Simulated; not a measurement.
Starting geometry of a relaxation of a model of amorphous silicon (Si100), as a machine-learned potential (CHGNet) and a short ab initio anneal left it, thermal displacements included (the thermostat lags, so the frame can be far hotter than the set 300 K). It is a model cell: composition and starting density were chosen by hand, and all elements were melted together.

```
CELL_PARAMETERS angstrom
     12.59707     0.00000     0.00000
      0.00000    12.59707     0.00000
      0.00000     0.00000    12.59707
ATOMIC_POSITIONS crystal
  Si 0.09720 0.07476 0.78455
  Si 0.59994 0.83777 0.89707
  Si 0.62659 0.56442 0.28938
  Si 0.31971 0.73931 0.04376
  Si 0.01141 0.49985 0.00455
  Si 0.16321 0.76136 0.75212
  Si 0.53095 0.06486 0.71027
  Si 0.78234 0.97369 0.69724
  Si 0.40107 0.25232 0.45758
  Si 0.97301 0.48096 0.81757
  Si 0.14497 0.79389 0.11766
  Si 0.06157 0.24432 0.28678
  Si 0.68311 0.83671 0.58013
  Si 0.57178 0.14388 0.53509
  Si 0.31362 0.13536 0.92406
  Si 0.07113 0.20822 0.53769
  Si 0.41854 0.79679 0.89945
  Si 0.94542 0.91260 0.73716
  Si 0.44693 0.51187 0.93769
  Si 0.06757 0.36115 0.15161
  Si 0.74132 0.81127 0.28430
  Si 0.70283 0.12129 0.16043
  Si 0.94361 0.31920 0.01849
  Si 0.71846 0.74806 0.75184
  Si 0.97671 0.71242 0.07549
  Si 0.73103 0.03634 0.51719
  Si 0.10372 0.73123 0.54559
  Si 0.41263 0.55998 0.75814
  Si 0.50502 0.13168 0.15632
  Si 0.56497 0.55382 0.65332
  Si 0.47939 0.43068 0.10329
  Si 0.71076 0.76265 0.02333
  Si 0.74490 0.54517 0.62760
  Si 0.41219 0.83196 0.35468
  Si 0.10411 0.97723 0.08486
  Si 0.18295 0.95027 0.38904
  Si 0.31258 0.45474 0.16019
  Si 0.62082 0.72277 0.18592
  Si 0.59252 0.43322 0.79639
  Si 0.24822 0.31555 0.04891
  Si 0.27384 0.72835 0.44544
  Si 0.92478 0.02439 0.08254
  Si 0.19768 0.59468 0.01329
  Si 0.06261 0.67578 0.89089
  Si 0.32393 0.41147 0.35150
  Si 0.60191 0.25728 0.87079
  Si 0.77738 0.51321 0.80940
  Si 0.11046 0.92294 0.91163
  Si 0.86071 0.61043 0.50029
  Si 0.80822 0.46256 0.07137
  Si 0.42811 0.83012 0.17641
  Si 0.33547 0.73072 0.74840
  Si 0.54010 0.59214 0.46079
  Si 0.05869 0.44007 0.35395
  Si 0.65382 0.00669 0.83322
  Si 0.62815 0.33433 0.49660
  Si 0.79856 0.62671 0.96500
  Si 0.80301 0.51771 0.34169
  Si 0.87695 0.34837 0.38044
  Si 0.69743 0.13404 0.97241
  Si 0.83872 0.79606 0.46970
  Si 0.21382 0.41445 0.72585
  Si 0.34944 0.46370 0.61638
  Si 0.54919 0.79002 0.45400
  Si 0.85816 0.04705 0.37225
  Si 0.03477 0.54345 0.50721
  Si 0.60985 0.93592 0.35550
  Si 0.91096 0.11447 0.76061
  Si 0.64391 0.41168 0.17733
  Si 0.23619 0.22237 0.77713
  Si 0.29874 0.04509 0.52645
  Si 0.25685 0.46577 0.90211
  Si 0.30736 0.95890 0.85923
  Si 0.81428 0.97384 0.21575
  Si 0.24745 0.21794 0.58847
  Si 0.21780 0.11997 0.08777
  Si 0.17388 0.33260 0.42818
  Si 0.96746 0.74501 0.34282
  Si 0.57267 0.27847 0.29983
  Si 0.00795 0.89985 0.55178
  Si 0.48429 0.33363 0.61947
  Si 0.13066 0.53735 0.21288
  Si 0.03688 0.41693 0.64623
  Si 0.34823 0.02418 0.19896
  Si 0.45337 0.24859 0.01263
  Si 0.38065 0.94778 0.67558
  Si 0.80173 0.37783 0.54025
  Si 0.75241 0.20050 0.32925
  Si 0.89585 0.76461 0.84934
  Si 0.89204 0.15423 0.95627
  Si 0.04623 0.05295 0.42192
  Si 0.39574 0.79040 0.57874
  Si 0.13611 0.77791 0.30652
  Si 0.44657 0.22355 0.75259
  Si 0.86769 0.84924 0.02048
  Si 0.41116 0.07853 0.37883
  Si 0.93692 0.59671 0.22675
  Si 0.16502 0.96849 0.64518
  Si 0.34738 0.57196 0.46394
  Si 0.91511 0.27015 0.63557
```

These are PBE, scalar-relativistic without spin-orbit coupling (plane waves to 420 eV, PAW) values and carry that method's errors. Sampling: one k-point at (1/4, 1/4, 1/4); Fermi-Dirac width 0.05 eV; no spin polarisation. The cell may change its volume, not its shape.

Bonds are counted up to Si-Si 2.72 Å.

Q: What does the relaxation do?

A: The energy falls by 200 meV/atom in 33 steps, and the largest force component goes from 2.42 to 0.029 eV/Å. Self-consistency was reached. The volume changes by -0.4 %, to 1991.5 Å³ (the energy change holds a step of up to some meV/atom where a fresh plane-wave basis is taken at the new cell). Stress components of up to 1.4 GPa stay. Mean coordination at one set of cut-offs (metal atoms count anions alone where O, N, F or Cl are present): Si 3.94 to 4.12. A later run seeded with moments lost them.

Q: How do the atoms move (Å, apart from the cell's own change and a common shift)?

A: 
```
atom      dx     dy     dz
-----  -----  -----  -----
Si34   -1.65  -0.13   0.15
Si5     0.74   0.71   1.30
Si52   -0.53  -0.53   1.13
Si12   -1.08   0.39  -0.58
Si78   -0.18   0.64  -1.03
Si39    0.60   0.02   1.01
Si88    0.63  -0.17  -0.93
Si77   -0.73  -0.49  -0.70
Si23   -0.65   0.57  -0.55
Si50   -0.87  -0.05  -0.46
Si97   -0.38   0.50  -0.70
Si67   -0.85  -0.38   0.11
Si41    0.13  -0.24   0.87
Si20   -0.43   0.15  -0.76
Si92    0.35  -0.40   0.69
Si82    0.48   0.30   0.64
Si30    0.06  -0.52  -0.67
Si25    0.25   0.53  -0.57
Si79    0.81  -0.02  -0.09
Si56    0.18  -0.75  -0.18
Si36    0.46   0.60  -0.18
Si59    0.17   0.65  -0.36
Si44   -0.69  -0.14  -0.27
Si33    0.12  -0.56  -0.49
Si51   -0.21   0.23   0.68
Si14    0.36  -0.63  -0.19
Si8     0.38   0.62  -0.01
Si45   -0.39  -0.58   0.18
Si21   -0.34   0.59   0.17
Si96    0.33  -0.16   0.60
Si48    0.55   0.28  -0.32
Si22   -0.08  -0.59  -0.32
Si26    0.26  -0.59   0.06
Si54    0.03   0.41   0.50
Si83   -0.05   0.19   0.61
Si66   -0.04   0.22   0.59
Si10   -0.55   0.17   0.25
Si84    0.26   0.29   0.49
Si57    0.07   0.10   0.61
Si47   -0.23   0.29  -0.50
Si98   -0.41  -0.26   0.38
Si80   -0.14  -0.50  -0.34
Si28    0.29   0.47  -0.25
Si58    0.06   0.51  -0.31
Si87    0.18  -0.48  -0.31
Si13    0.35  -0.44  -0.20
Si29    0.34   0.25   0.42
Si64   -0.06  -0.34   0.46
Si99   -0.24  -0.52   0.01
Si61    0.15  -0.08  -0.54
Si72    0.23  -0.41   0.31
Si27    0.14  -0.07   0.54
Si38   -0.34   0.41   0.12
Si95   -0.12   0.33  -0.42
Si19    0.17  -0.28  -0.43
Si71   -0.08  -0.45   0.28
Si93    0.03  -0.38  -0.37
Si68    0.24   0.47   0.03
Si40   -0.46   0.03   0.25
Si18    0.04  -0.17  -0.49
Si4     0.15   0.20   0.44
Si74    0.46  -0.21  -0.05
Si37   -0.17  -0.26   0.40
Si89   -0.29   0.23  -0.34
Si100   0.48   0.09  -0.10
Si15    0.38   0.09   0.29
Si53   -0.34  -0.10  -0.32
Si90   -0.26   0.33  -0.22
Si43    0.44   0.10  -0.12
Si70    0.45  -0.06   0.06
Si75    0.08  -0.44   0.09
Si73    0.40   0.14   0.10
Si62   -0.04  -0.24   0.36
Si6    -0.30   0.14   0.27
Si2     0.06  -0.28  -0.32
Si76    0.33   0.14   0.22
Si91   -0.06  -0.33   0.25
Si11    0.14   0.37  -0.13
Si42    0.09   0.14  -0.38
Si85    0.28   0.02   0.29
Si35    0.14   0.29  -0.25
Si60    0.01  -0.25  -0.31
Si69   -0.28   0.25   0.04
Si55    0.13  -0.23  -0.27
Si32   -0.19   0.27   0.13
Si24   -0.06  -0.32  -0.08
Si1     0.18   0.28  -0.02
Si94    0.32   0.01  -0.07
Si63   -0.03  -0.01   0.32
Si31   -0.26   0.03  -0.17
Si16    0.14  -0.22  -0.17
Si9    -0.21  -0.07   0.21
Si3    -0.03   0.28  -0.09
Si81    0.13   0.04  -0.26
Si17   -0.03   0.16   0.23
Si86    0.15  -0.16   0.15
Si46   -0.13  -0.01   0.22
Si7     0.05  -0.10  -0.22
Si49    0.01   0.04  -0.14
Si65    0.09   0.06   0.05
```
